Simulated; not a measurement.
# Rb2SnBr6, element substitutions

Take Rb₂SnBr₆ (space group Fm-3m, No. 225; a = 10.628 Å) as the base.

Each row replaces one element on all its sites; cell and atoms are relaxed.

Calculations: unnamed code, PBEsol, PAW, cutoff 420 eV, no spin-orbit coupling.

```csv
case,shortest interatomic distance,density
base,2.616 Å,4.25 g/cm³
Rb → Na,2.602 Å,3.82 g/cm³
Rb → Tb,?,5.57 g/cm³
Br → Cl,?,3.24 g/cm³
```

What belongs in the blanks?


- Rb → Tb, shortest interatomic distance: 2.772 Å
- Br → Cl, shortest interatomic distance: 2.446 Å

Tb2SnBr6 was run ferromagnetic, the other compounds without spin polarisation; other magnetic orders of Tb2SnBr6 were not ruled out. Open 4f shells without U are poorly described, and the f state was not checked. Whether these cells are dynamically stable was not tested. As relaxed here, Na2SnBr6 and Tb2SnBr6 are hypothetical phases, not in the database extracts checked. No Hubbard U is applied, and correlation can decide whether Tb2SnBr6 is a metal.
